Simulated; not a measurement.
Starting geometry of a relaxation of a model of amorphous carbon (C₁₂₀), as a machine-learned potential (CHGNet) and a short ab initio anneal left it, thermal displacements included (the thermostat lags, so the frame can be far hotter than the set 300 K). It is a model cell: composition and starting density were chosen by hand, and all elements were melted together.

```yaml
crystal:
  lattice:
    - [10.66140, 0.00000, 0.00000]
    - [0.00000, 10.66140, 0.00000]
    - [0.00000, 0.00000, 10.66140]
  atoms:
    - { symbol: C, position: [0.59111, 0.21352, 0.20143] }
    - { symbol: C, position: [0.86296, 0.05134, 0.58876] }
    - { symbol: C, position: [0.26230, 0.72233, 0.80265] }
    - { symbol: C, position: [0.73059, 0.15428, 0.80609] }
    - { symbol: C, position: [0.39560, 0.80220, 0.34170] }
    - { symbol: C, position: [0.50841, 0.69253, 0.98785] }
    - { symbol: C, position: [0.98377, 0.53044, 0.50346] }
    - { symbol: C, position: [0.33514, 0.08129, 0.73812] }
    - { symbol: C, position: [0.70981, 0.17371, 0.16509] }
    - { symbol: C, position: [0.49174, 0.24177, 0.11779] }
    - { symbol: C, position: [0.33795, 0.17419, 0.52620] }
    - { symbol: C, position: [0.37253, 0.72080, 0.71729] }
    - { symbol: C, position: [0.98610, 0.40434, 0.54985] }
    - { symbol: C, position: [0.76614, 0.89261, 0.46691] }
    - { symbol: C, position: [0.24960, 0.06091, 0.96369] }
    - { symbol: C, position: [0.29410, 0.78552, 0.92614] }
    - { symbol: C, position: [0.14760, 0.37183, 0.29253] }
    - { symbol: C, position: [0.99402, 0.11602, 0.33756] }
    - { symbol: C, position: [0.00234, 0.53814, 0.21387] }
    - { symbol: C, position: [0.68296, 0.31046, 0.63130] }
    - { symbol: C, position: [0.86203, 0.01609, 0.12557] }
    - { symbol: C, position: [0.03117, 0.82071, 0.56223] }
    - { symbol: C, position: [0.67289, 0.20711, 0.91640] }
    - { symbol: C, position: [0.23529, 0.21847, 0.97800] }
    - { symbol: C, position: [0.97638, 0.79468, 0.44928] }
    - { symbol: C, position: [0.63091, 0.34859, 0.51950] }
    - { symbol: C, position: [0.36320, 0.71404, 0.57412] }
    - { symbol: C, position: [0.05943, 0.35752, 0.85777] }
    - { symbol: C, position: [0.90553, 0.31054, 0.59639] }
    - { symbol: C, position: [0.70337, 0.58719, 0.37832] }
    - { symbol: C, position: [0.96475, 0.86566, 0.67363] }
    - { symbol: C, position: [0.30076, 0.22404, 0.40364] }
    - { symbol: C, position: [0.41344, 0.56941, 0.57753] }
    - { symbol: C, position: [0.10884, 0.26102, 0.49906] }
    - { symbol: C, position: [0.91920, 0.66569, 0.98694] }
    - { symbol: C, position: [0.08563, 0.36511, 0.08258] }
    - { symbol: C, position: [0.91603, 0.17884, 0.56229] }
    - { symbol: C, position: [0.07638, 0.57230, 0.41631] }
    - { symbol: C, position: [0.01030, 0.67697, 0.21677] }
    - { symbol: C, position: [0.85662, 0.94703, 0.66870] }
    - { symbol: C, position: [0.13762, 0.75435, 0.73129] }
    - { symbol: C, position: [0.47438, 0.63337, 0.79244] }
    - { symbol: C, position: [0.59714, 0.65611, 0.31994] }
    - { symbol: C, position: [0.70964, 0.13874, 0.03564] }
    - { symbol: C, position: [0.11991, 0.30164, 0.97371] }
    - { symbol: C, position: [0.22779, 0.70473, 0.52078] }
    - { symbol: C, position: [0.38863, 0.41746, 0.73514] }
    - { symbol: C, position: [0.79373, 0.04202, 0.01224] }
    - { symbol: C, position: [0.43551, 0.75333, 0.46781] }
    - { symbol: C, position: [0.05368, 0.71323, 0.37180] }
    - { symbol: C, position: [0.19486, 0.29941, 0.39494] }
    - { symbol: C, position: [0.47461, 0.93646, 0.67797] }
    - { symbol: C, position: [0.71577, 0.71330, 0.01385] }
    - { symbol: C, position: [0.17226, 0.08193, 0.17102] }
    - { symbol: C, position: [0.01415, 0.78549, 0.77752] }
    - { symbol: C, position: [0.78482, 0.02762, 0.87784] }
    - { symbol: C, position: [0.21569, 0.00783, 0.06899] }
    - { symbol: C, position: [0.25179, 0.82433, 0.16205] }
    - { symbol: C, position: [0.17130, 0.86064, 0.05548] }
    - { symbol: C, position: [0.53961, 0.56230, 0.52493] }
    - { symbol: C, position: [0.52522, 0.24422, 0.32271] }
    - { symbol: C, position: [0.96487, 0.52097, 0.98308] }
    - { symbol: C, position: [0.80088, 0.66210, 0.42790] }
    - { symbol: C, position: [0.80097, 0.09694, 0.21325] }
    - { symbol: C, position: [0.24369, 0.20818, 0.13752] }
    - { symbol: C, position: [0.69049, 0.74137, 0.89687] }
    - { symbol: C, position: [0.91751, 0.74568, 0.86727] }
    - { symbol: C, position: [0.81154, 0.92636, 0.79371] }
    - { symbol: C, position: [0.78952, 0.78988, 0.83544] }
    - { symbol: C, position: [0.25100, 0.80672, 0.29663] }
    - { symbol: C, position: [0.49344, 0.49306, 0.78535] }
    - { symbol: C, position: [0.86384, 0.56928, 0.50838] }
    - { symbol: C, position: [0.65770, 0.49241, 0.51228] }
    - { symbol: C, position: [0.38736, 0.72587, 0.01238] }
    - { symbol: C, position: [0.66359, 0.19540, 0.68456] }
    - { symbol: C, position: [0.66115, 0.89419, 0.53253] }
    - { symbol: C, position: [0.02470, 0.17027, 0.46498] }
    - { symbol: C, position: [0.21689, 0.45750, 0.56038] }
    - { symbol: C, position: [0.37533, 0.21855, 0.17690] }
    - { symbol: C, position: [0.32652, 0.89535, 0.85863] }
    - { symbol: C, position: [0.11116, 0.36899, 0.58860] }
    - { symbol: C, position: [0.27387, 0.14986, 0.64376] }
    - { symbol: C, position: [0.05858, 0.05382, 0.22938] }
    - { symbol: C, position: [0.35518, 0.28520, 0.91658] }
    - { symbol: C, position: [0.60956, 0.68405, 0.09415] }
    - { symbol: C, position: [0.47138, 0.05935, 0.70271] }
    - { symbol: C, position: [0.00691, 0.45824, 0.09517] }
    - { symbol: C, position: [0.98813, 0.45949, 0.87620] }
    - { symbol: C, position: [0.46849, 0.20996, 0.54947] }
    - { symbol: C, position: [0.30835, 0.03109, 0.85339] }
    - { symbol: C, position: [0.81603, 0.01410, 0.47790] }
    - { symbol: C, position: [0.52921, 0.67355, 0.42529] }
    - { symbol: C, position: [0.37648, 0.77268, 0.13531] }
    - { symbol: C, position: [0.04319, 0.84369, 0.09405] }
    - { symbol: C, position: [0.55900, 0.70427, 0.87696] }
    - { symbol: C, position: [0.98334, 0.72665, 0.09498] }
    - { symbol: C, position: [0.56980, 0.70997, 0.21315] }
    - { symbol: C, position: [0.86233, 0.08644, 0.34553] }
    - { symbol: C, position: [0.33618, 0.30289, 0.78851] }
    - { symbol: C, position: [0.46719, 0.28637, 0.99322] }
    - { symbol: C, position: [0.98571, 0.96503, 0.14542] }
    - { symbol: C, position: [0.79807, 0.38571, 0.64251] }
    - { symbol: C, position: [0.10841, 0.31853, 0.72254] }
    - { symbol: C, position: [0.16199, 0.32127, 0.17853] }
    - { symbol: C, position: [0.39779, 0.22090, 0.29941] }
    - { symbol: C, position: [0.45660, 0.76684, 0.23227] }
    - { symbol: C, position: [0.14440, 0.78438, 0.60348] }
    - { symbol: C, position: [0.84078, 0.78803, 0.41688] }
    - { symbol: C, position: [0.21799, 0.25859, 0.72916] }
    - { symbol: C, position: [0.54255, 0.27315, 0.45053] }
    - { symbol: C, position: [0.57615, 0.89722, 0.61111] }
    - { symbol: C, position: [0.53794, 0.15134, 0.65367] }
    - { symbol: C, position: [0.40132, 0.85534, 0.75922] }
    - { symbol: C, position: [0.57619, 0.41120, 0.82894] }
    - { symbol: C, position: [0.77631, 0.50248, 0.58826] }
    - { symbol: C, position: [0.18735, 0.57612, 0.51145] }
    - { symbol: C, position: [0.07673, 0.48543, 0.30533] }
    - { symbol: C, position: [0.57247, 0.31847, 0.90946] }
    - { symbol: C, position: [0.18588, 0.74659, 0.38188] }
    - { symbol: C, position: [0.34211, 0.46980, 0.62198] }
```

Level of theory: PBE, scalar-relativistic without spin-orbit coupling (plane waves to 420 eV, PAW). Sampling: one k-point at (1/4, 1/4, 1/4); Fermi-Dirac width 0.05 eV; no spin polarisation. The cell may change its shape at fixed volume.

Cut-offs for bonds: C-C 1.76 Å.

What does the relaxation do?

The energy falls by 223 meV/atom in 18 steps, and the largest force component goes from 7.28 to 0.017 eV/Å. The run converged. Stress components of up to 3.5 GPa stay. Mean coordination at one set of cut-offs (metal atoms count anions alone where O, N, F or Cl are present): C 3.02 to 3.02. A later run seeded with moments kept them and lay lower, so this end isn't the lowest state found.

Which 6 atoms move most, and how (Å, apart from the cell's own change and a common shift)?


```tsv
atom	dx	dy	dz
C6	-0.02	0.61	-0.01
C85	-0.14	0.50	-0.02
C82	0.43	0.26	0.11
C74	-0.02	0.50	-0.04
C35	0.48	0.04	-0.11
C52	0.30	-0.29	0.27
```
